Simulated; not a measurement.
Zr$_{2}$Ni (space group I4/mcm, No. 140; non-magnetic)

```cif
data_Ni4Zr8
_chemical_formula_sum 'Zr8 Ni4'
_space_group_name_H-M_alt 'I4/mcm'
_space_group_IT_number 140
_space_group_name_Hall '-I 4 2c'
_cell_length_a 6.42261
_cell_length_b 6.42261
_cell_length_c 5.14603
_cell_angle_alpha 90.000
_cell_angle_beta 90.000
_cell_angle_gamma 90.000
loop_
_atom_site_label
_atom_site_type_symbol
_atom_site_symmetry_multiplicity
_atom_site_Wyckoff_symbol
_atom_site_fract_x
_atom_site_fract_y
_atom_site_fract_z
_atom_site_occupancy
Zr1 Zr 8 h 0.33697 0.16303 0.00000 1
Ni1 Ni 4 a 0.00000 0.00000 0.25000 1
```
(The calculation used a cell of 6 atoms; values per cell refer to that cell.)

Computed with an electronic-structure code, PBEsol, PAW, cutoff 420 eV, no spin-orbit coupling. Settings: 12×12×12 k-points, 0.05 eV Fermi–Dirac smearing.

| Property | Value |
|---|---|
| Volume per atom | 17.69 Å³ |
| Density | 7.55 g/cm³ |
| Band gap | zero |
| Total energy | -4687.765 eV/atom (σ→0; compares only within this code and set-up) |

No phonon test of stability was made. Starting moments died away, wholly or in part, for the base; another magnetic solution may exist. All final runs are without spin polarisation.
